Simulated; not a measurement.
Consider a 16-atom cell of Cu2(Zn,Cd)SnSe4 started in the kesterite structure, site fractions Zn 0.500, Cd 0.500, short-range order +1.00 in the first shell of the mixed sites (0 is random, a negative value favours unlike neighbours), space group P-4 at the end, an ordered arrangement that its symmetry holds. Its start:

```
CELL_PARAMETERS angstrom
      5.83333     0.00000     0.00000
      0.00000     5.83333     0.00000
      0.00000     0.00000    11.63462
ATOMIC_POSITIONS crystal
  Cu 0.00000 0.00000 0.99520
  Cu 0.50000 0.50000 0.50480
  Cu 0.00000 0.50000 0.25000
  Cu 0.50000 0.00000 0.75000
  Cd 0.50000 0.00000 0.25000
  Zn 0.00000 0.50000 0.75000
  Sn 0.00000 0.00000 0.50452
  Sn 0.50000 0.50000 0.99548
  Se 0.21822 0.74537 0.12047
  Se 0.73018 0.25741 0.63106
  Se 0.24537 0.28178 0.37953
  Se 0.75741 0.76982 0.86894
  Se 0.26982 0.74259 0.63106
  Se 0.78178 0.25463 0.12047
  Se 0.24259 0.23018 0.86894
  Se 0.75463 0.71822 0.37953
```

The mixing enthalpy is taken against the end members in the kesterite type (which need not be the stable form of Cu2SnZnSe4 and CdCu2SnSe4), relaxed in the same cell and mesh.

Method: PBE (plane waves to 420 eV, PAW). No spin–orbit coupling. Its k-point mesh 4×4×2, Fermi–Dirac width 0.01 eV.

```tsv
end member	weight	volume per atom (Å³)
Cu2SnZnSe4	0.500	23.92
CdCu2SnSe4	0.500	25.40
```

Q: Predict the alloy's volume, bond lengths, mixing enthalpy and gap.

A: volume per atom: 24.67 Å³
Cu–Se bonds: 2.440 Å on average, from 2.432 to 2.445 (16)
Se–Sn bonds: 2.631 Å on average, from 2.630 to 2.633 (8)
Cd–Se bonds: 2.667 Å on average, from 2.667 to 2.667 (4)
Se–Zn bonds: 2.509 Å on average, from 2.509 to 2.509 (4)
mixing enthalpy per site of the mixed sublattice: 15 meV
departure of the mean lattice parameter from Vegard's line: under 0.15 %, inside the noise of the relaxations
PBE gap over the mesh and listed points off it: closed or nearly so
